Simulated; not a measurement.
A calculation on SnO2 (P4₂/mnm, No. 136, 6 atoms in the cell; start mp-550172) returned lattice constant a 4.748 Å, lattice parameter c 3.197 Å, equilibrium volume per atom 12.01 Å³/atom.

Which level of theory produced these numbers?
(A) r²SCAN-D4
(B) LDA
(C) PBE-D3(BJ)
(D) PBE

A, r²SCAN-D4

The others give: PBE-D3(BJ) 4.794 Å, 3.230 Å, 12.37 Å³/atom; PBE 4.828 Å, 3.238 Å, 12.58 Å³/atom; LDA 4.723 Å, 3.190 Å, 11.86 Å³/atom.

Unless a cell is named, each level is at its own relaxed cell (LDA 11.86, PBE 12.58, PBE-D3(BJ) 12.37, r²SCAN-D4 12.01 Å³/atom).

Caveats: the relaxation could not lower the start's symmetry, so the cell can be a saddle point above a distorted one (PBE-D3(BJ), PBE, LDA, r²SCAN-D4). The program's density-functional and Hartree–Fock values are scalar-relativistic unless marked +SOC, with PAW data made under PBE.

A start named mp-… is a Materials Project structure, which need not be a measured phase.
